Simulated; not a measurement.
## A computed series for W: response to strain

The parent structure is W in the bcc (W type) structure (space group Im-3m, No. 229; a = 3.184 Å; relaxed with 0.1 eV smearing). Axes: x, y, z lie along the cube axes.

Strains are applied to the cell and any free atomic positions relax.

The values are results of DFT with PBE, PAW potentials and a 420 eV plane-wave cutoff, without spin-orbit coupling, not measurements.

Notes on the quantities. energy relative to the base: free energy F.

```tsv
case	energy relative to the base	shortest interatomic distance
base	0 meV/atom	2.757 Å
uniaxial strain ε_zz = −3.00 %	+25 meV/atom	2.730 Å
uniaxial strain ε_zz = −2.50 %	+17 meV/atom	2.734 Å
uniaxial strain ε_zz = −2.00 %	+11 meV/atom	2.739 Å
uniaxial strain ε_zz = −1.50 %	+6.0 meV/atom	2.744 Å
uniaxial strain ε_zz = −0.50 %	+0.6 meV/atom	2.753 Å
uniaxial strain ε_zz = +0.50 %	+0.6 meV/atom	2.762 Å
uniaxial strain ε_zz = +1.00 %	+2.5 meV/atom	2.766 Å
uniaxial strain ε_zz = +1.50 %	+5.6 meV/atom	2.771 Å
uniaxial strain ε_zz = +3.00 %	?	?
```

Task: Some entries are withheld; estimate them.

Result: 
- uniaxial strain ε_zz = +3.00 %, energy relative to the base: +22 meV/atom
- uniaxial strain ε_zz = +3.00 %, shortest interatomic distance: 2.785 Å

Whether these cells are dynamically stable was not tested. The final runs are not spin-polarised.
